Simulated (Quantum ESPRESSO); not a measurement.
A working Quantum ESPRESSO input for AlNi₃ (Pm-3m, 4 atoms in the cell) (DFT, revPBE, plane waves, PSlibrary PAW (PBE) pseudopotentials):

```fortran
&CONTROL
  calculation = 'scf'
  prefix = 'scf'
  outdir = './out'
  pseudo_dir = './'
  tprnfor = .true.
  tstress = .true.
/
&SYSTEM
  ibrav = 0
  nat = 4
  ntyp = 2
  ecutwfc = 50
  ecutrho = 300
  occupations = 'smearing'
  smearing = 'gauss'
  degauss = 0.0073499
  nspin = 2
  starting_magnetization(2) = 0.200
  input_dft = 'revpbe'
/
&ELECTRONS
  conv_thr = 1.0d-9
  mixing_beta = 0.4
/
ATOMIC_SPECIES
Al    26.9815  Al.pbe-n-kjpaw_psl.1.0.0.UPF
Ni    58.6934  Ni.pbe-n-kjpaw_psl.1.0.0.UPF
ATOMIC_POSITIONS {crystal}
Al    0.0000000000    0.0000000000    0.0000000000
Ni    0.0000000000    0.5000000000    0.5000000000
Ni    0.5000000000    0.0000000000    0.5000000000
Ni    0.5000000000    0.5000000000    0.0000000000
K_POINTS {automatic}
10 10 10  0 0 0
CELL_PARAMETERS {angstrom}
   3.4374400000     0.0000000000     0.0000000000
   0.0000000000     3.4374400000     0.0000000000
   0.0000000000     0.0000000000     3.4374400000
```

The run converged in 14 iterations: free energy E − TS -8131.4535 eV; Fermi level (on the code's own zero) 14.50 eV; pressure 29.80 GPa; size of the cell's spin moment 0.70 μB; site moments (μB, in the program's spheres or projections) Al -0.02, Ni 0.26, Ni 0.26, Ni 0.26. Each of these slips is then made, one at a time:

(1)
```diff
+  celldm(1) = 6.495820
```

(2)
```diff
+  tot_charge = -1
```

**Question.** Predict the outcome of each change.

**Answer.** 
(1) The cell or its scale given twice. The program stopped before any SCF iteration.
```
Error in routine cell_base_init (2):
lattice parameter specified twice
```

(2) An unintended net charge. The run converged in 15 iterations without an error; against the sound input the pressure goes from 29.80 to 102.9 GPa and the size of the net moment goes from 0.17 to 0.00 μB/atom. The extra electron is balanced by a uniform background charge, and the charged cell's pressure depends on that background and the zero of the potential, so its rise is no physical property of the alloy.

The starting cell comes from a database of computed structures (which also holds hypothetical and non-ambient phases and stackings), without a prior relaxation at this level. Its lattice was rescaled by a random factor within 2.5 % of one. The moments shrank to a small part of their start, as fits a weak itinerant ferromagnet; no other starting moments are shown here. In the base run, with a pressure of about 30 GPa the cell is away from its equilibrium volume at this level.

Left out of this page: 3 runs of the series outside the window shown, repeating another row's setting, or not comparable; 1 run of the series with a known weakness of the program.
